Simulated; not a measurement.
Partial pair distribution functions of a relaxed model of amorphous indium oxide (In$_{30}$O$_{45}$), broadened by 0.06 Å; density 6.50 g/cm³. These are PBE, scalar-relativistic without spin-orbit coupling (plane waves to 420 eV, PAW) values and carry that method's errors.

Preparation: random packing, a CHGNet melt and quench, and a DFT relaxation. O atoms were pushed apart under 1.9 Å during the dynamics, to hinder bonds among them. The hot cell started wider than the set density and was brought back towards it in steps. It is the lowest in DFT energy of 4 quenches. It is a model cell: composition and starting density were chosen by hand, and all elements were melted together. No dispersion term was used. A short ab initio anneal came between quench and relaxation. Its density started from a set value of 6.50 and ended at 6.50 g/cm³. The simulated quench (nominally 350 K/ps over its main leg) is rapid and tends to freeze in more defects than a deposited or slowly cooled glass has. Values belong to this one cell and scatter from quench to quench. The volume was held where the preparation left it, at a PBE pressure of 0.8 GPa. Stress components on the final sampling reach 3.3 GPa.

```json
[
 {"r (Å)": "1.85", "g In-O": "0.01", "g In-In": "0.00", "g O-O": "0.00"},
 {"r (Å)": "1.95", "g In-O": "0.35", "g In-In": "0.00", "g O-O": "0.00"},
 {"r (Å)": "2.05", "g In-O": "3.60", "g In-In": "0.00", "g O-O": "0.00"},
 {"r (Å)": "2.15", "g In-O": "8.52", "g In-In": "0.00", "g O-O": "0.00"},
 {"r (Å)": "2.25", "g In-O": "5.72", "g In-In": "0.00", "g O-O": "0.00"},
 {"r (Å)": "2.35", "g In-O": "2.02", "g In-In": "0.00", "g O-O": "0.00"},
 {"r (Å)": "2.45", "g In-O": "0.75", "g In-In": "0.00", "g O-O": "0.00"},
 {"r (Å)": "2.55", "g In-O": "0.36", "g In-In": "0.00", "g O-O": "0.09"},
 {"r (Å)": "2.65", "g In-O": "0.18", "g In-In": "0.00", "g O-O": "1.02"},
 {"r (Å)": "2.75", "g In-O": "0.09", "g In-In": "0.00", "g O-O": "2.07"},
 {"r (Å)": "2.85", "g In-O": "0.06", "g In-In": "0.00", "g O-O": "2.47"},
 {"r (Å)": "2.95", "g In-O": "0.10", "g In-In": "0.06", "g O-O": "2.40"},
 {"r (Å)": "3.05", "g In-O": "0.17", "g In-In": "0.39", "g O-O": "2.29"},
 {"r (Å)": "3.15", "g In-O": "0.34", "g In-In": "0.93", "g O-O": "1.86"},
 {"r (Å)": "3.25", "g In-O": "0.39", "g In-In": "2.29", "g O-O": "1.61"},
 {"r (Å)": "3.35", "g In-O": "0.27", "g In-In": "3.11", "g O-O": "1.50"},
 {"r (Å)": "3.45", "g In-O": "0.29", "g In-In": "3.94", "g O-O": "1.79"},
 {"r (Å)": "3.55", "g In-O": "0.49", "g In-In": "2.94", "g O-O": "1.42"},
 {"r (Å)": "3.65", "g In-O": "0.57", "g In-In": "2.44", "g O-O": "0.89"},
 {"r (Å)": "3.75", "g In-O": "0.80", "g In-In": "2.20", "g O-O": "0.69"},
 {"r (Å)": "3.85", "g In-O": "1.10", "g In-In": "1.87", "g O-O": "0.52"},
 {"r (Å)": "3.95", "g In-O": "1.27", "g In-In": "1.45", "g O-O": "0.62"},
 {"r (Å)": "4.05", "g In-O": "1.44", "g In-In": "1.24", "g O-O": "0.65"},
 {"r (Å)": "4.15", "g In-O": "1.21", "g In-In": "0.69", "g O-O": "0.70"},
 {"r (Å)": "4.25", "g In-O": "0.91", "g In-In": "0.29", "g O-O": "1.06"},
 {"r (Å)": "4.35", "g In-O": "1.03", "g In-In": "0.31", "g O-O": "0.94"},
 {"r (Å)": "4.45", "g In-O": "1.05", "g In-In": "0.35", "g O-O": "0.91"},
 {"r (Å)": "4.55", "g In-O": "1.22", "g In-In": "0.32", "g O-O": "0.78"},
 {"r (Å)": "4.65", "g In-O": "1.32", "g In-In": "0.27", "g O-O": "0.57"},
 {"r (Å)": "4.75", "g In-O": "1.25", "g In-In": "0.13", "g O-O": "0.44"},
 {"r (Å)": "4.85", "g In-O": "1.20", "g In-In": "0.16", "g O-O": "0.52"},
 {"r (Å)": "4.95", "g In-O": "1.24", "g In-In": "0.32", "g O-O": "0.52"},
 {"r (Å)": "5.05", "g In-O": "1.48", "g In-In": "0.68", "g O-O": "0.85"}
]
```

Within 2.76 Å each In has 5.57 O neighbours on average.
